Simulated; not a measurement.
A computed series for MgTe: response to strain

Take MgTe in the wurtzite structure (space group P6_3mc, No. 186; a = 4.609 Å, c = 7.501 Å) as the base. Axes: x lies along a and z along c of the hexagonal cell.

Strains are applied to the cell and any free atomic positions relax; under stress the whole cell relaxes.

Computed with an electronic-structure code, PBE, PAW, cutoff 420 eV, spin-orbit coupling left out, earlier PAW set.

Candidates:
(a) tensor shear ε_xz = +0.70 %
(b) uniaxial stress, 3 GPa tension along z
(c) tensor shear ε_xz = −3.26 %

Notes on the quantities. energy relative to the base: free energy F.

Order them by energy relative to the base, highest first.

(b) uniaxial stress, 3 GPa tension along z (+21 meV/atom), (c) tensor shear ε_xz = −3.26 % (+4.8 meV/atom), (a) tensor shear ε_xz = +0.70 % (+0.2 meV/atom)

Beyond what the load breaks, stability against distortions was not tested.
